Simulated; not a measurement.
## What biaxial strain −1.67 %, plane normal [111], relaxed out of plane does to AlRu

The parent structure is AlRu in the CsCl type structure (space group Pm-3m, No. 221; a = 3.005 Å; relaxed with 0.1 eV smearing). Axes: x, y, z lie along the cube axes.

One thing is altered: biaxial strain −1.67 %, plane normal [111], relaxed out of plane (Cartesian); in-plane vectors clamped, the third vector and the atoms free.

The values are results of PBE, without spin-orbit coupling, not measurements. k-mesh 19×19×19 (Γ-centred); smearing 0.1 eV (Fermi–Dirac).

The volume per atom decreases by 0.294 Å³ (13.57 Å³ → 13.27 Å³) and the space group becomes R-3m (No. 166) (base: Pm-3m (No. 221)). The shortest interatomic distance drops by 0.035 Å to 2.567 Å and the energy grows by 10 meV/atom. The pressure (mean of the normal stresses, compression positive) goes from zero to 4.8 GPa and the band gap stays zero. The out-of-plane strain is +1.19 % and the ratio −ε⊥/ε∥ is 0.71. The mean in-plane stress (compression positive) amounts to +7.2 GPa.

Cost of the whole job for the changed cell (relaxation, final SCF and bands): around 60 core-seconds (rough).

Whether these cells are dynamically stable was not tested. The final runs are not spin-polarised.
